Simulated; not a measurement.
Band offset of GaN/MgO (11-20) on GaN by the potential line-up, from a (11-20) superlattice of 7 layers of GaN and 7 of MgO (both in the wurtzite type), in-plane lattice that of GaN; the cell holds Ga14N14Mg14O14 (MgO held in this type, which need not be the stable form). Offsets are the edge of MgO less that of GaN.

Methods: PBE (plane waves to 420 eV, PAW); HSE06 (plane waves to 420 eV, PAW). Geometries and values that name no level are of the first. No spin–orbit coupling; PBE gaps are too small against experiment. Its k-point mesh 4×5×1, Fermi–Dirac width 0.01 eV. HSE06 ran on meshes of its own (4×4×6); its edges and gaps are taken over the mesh and over extra points off it, mostly where PBE has its edges.

```tsv
quantity (eV)	GaN	MgO
valence edge over the bulk's mean potential (HSE06)	3.312	1.050
conduction edge over the same (HSE06)	6.249	6.178
```

In the superlattice the mean electrostatic potential energy in MgO lies -0.197 eV against that in GaN (PBE).

Q: Work out the offsets and the type of alignment.

A: Valence: 1.050 − (3.312) + (-0.197) = -2.46 eV. Conduction: 6.178 − (6.249) + (-0.197) = -0.27 eV. The junction is type II (staggered).
